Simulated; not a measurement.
A 32-atom cell of Mg on the Cu site in fcc Cu, charge 0, off equilibrium (a step of a relaxation). These are PBE, PAW (plane waves to 420 eV) values and carry that method's errors. 6×6×6 shifted k-points, no spin polarisation. The relaxation began from host sites. No random moves were made, so the site's symmetry is held.

```
32
Lattice="7.260 0.000 0.000 0.000 7.260 0.000 0.000 0.000 7.260" Properties=species:S:1:pos:R:3 pbc="T T T"
Mg     0.000     0.000     0.000
Cu     0.000     1.827     1.827
Cu     1.827     0.000     1.827
Cu     1.827     1.827     0.000
Cu     0.000     0.000     3.630
Cu     0.000     1.827     5.433
Cu     1.827     0.000     5.433
Cu     1.818     1.818     3.630
Cu     0.000     3.630     0.000
Cu     0.000     5.433     1.827
Cu     1.818     3.630     1.818
Cu     1.827     5.433     0.000
Cu     0.000     3.630     3.630
Cu     0.000     5.433     5.433
Cu     1.818     3.630     5.442
Cu     1.818     5.442     3.630
Cu     3.630     0.000     0.000
Cu     3.630     1.818     1.818
Cu     5.433     0.000     1.827
Cu     5.433     1.827     0.000
Cu     3.630     0.000     3.630
Cu     3.630     1.818     5.442
Cu     5.433     0.000     5.433
Cu     5.442     1.818     3.630
Cu     3.630     3.630     0.000
Cu     3.630     5.442     1.818
Cu     5.442     3.630     1.818
Cu     5.433     5.433     0.000
Cu     3.630     3.630     3.630
Cu     3.630     5.442     5.442
Cu     5.442     3.630     5.442
Cu     5.442     5.442     3.630
```

Task: Which atoms (counted from 1) feel the largest forces, and how much energy is still released between this step and the end of the relaxation?

Result: 
| atom | Fx | Fy | Fz | size (eV/Å) |
|---|---|---|---|---|
| Cu2 | 0.00 | 0.16 | 0.16 | 0.23 |
| Cu3 | 0.16 | 0.00 | 0.16 | 0.23 |
| Cu4 | 0.16 | 0.16 | 0.00 | 0.23 |
| Cu6 | 0.00 | 0.16 | -0.16 | 0.23 |
| Cu7 | 0.16 | 0.00 | -0.16 | 0.23 |
| Cu14 | 0.00 | -0.16 | -0.16 | 0.23 |
| Cu12 | 0.16 | -0.16 | 0.00 | 0.23 |
| Cu10 | 0.00 | -0.16 | 0.16 | 0.23 |
| Cu28 | -0.16 | -0.16 | 0.00 | 0.23 |
| Cu23 | -0.16 | 0.00 | -0.16 | 0.23 |
| Cu19 | -0.16 | 0.00 | 0.16 | 0.23 |
| Cu20 | -0.16 | 0.16 | 0.00 | 0.23 |
From this step to the end, relaxation at fixed cell lowers the energy by 0.036 eV.
